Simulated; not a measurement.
Mg2Ge: response to strain

The reference is Mg$_{2}$Ge in the anti-fluorite structure (space group Fm-3m, No. 225; a = 6.367 Å). Axes: x, y, z lie along the cube axes.

Strains are applied to the cell and any free atomic positions relax; under biaxial strain the out-of-plane vector relaxes too; under stress the whole cell relaxes.

Method: r2SCAN (plane waves to 500 eV, PAW, no spin-orbit coupling).

Before the change:

- Band gap: 0.44 eV

### Question
The aim is a band gap between 0.22 eV and 0.29 eV. Which of these changes reaches it?
(A) strain tensor (xx, yy, zz, yz, xz, xy) = (−0.14, +1.18, +1.03, −1.09, +0.08, +1.85) %
(B) isotropic strain −0.76 %
(C) biaxial strain +0.69 %, plane normal [001], relaxed out of plane
(D) uniaxial stress, 3 GPa tension along z

### Answer
A, strain tensor (xx, yy, zz, yz, xz, xy) = (−0.14, +1.18, +1.03, −1.09, +0.08, +1.85) %. It gives 0.25 eV; biaxial strain +0.69 %, plane normal [001], relaxed out of plane gives 0.39 eV; isotropic strain −0.76 % gives 0.42 eV; uniaxial stress, 3 GPa tension along z gives 0.36 eV. Changes not listed may reach it too

Stability under load was not tested beyond the relaxation. The zero or small gap of Mg2Ge under strain tensor (xx, yy, zz, yz, xz, xy) = (−0.14, +1.18, +1.03, −1.09, +0.08, +1.85) % can change with the level of theory.

The program is a code for electronic structure.
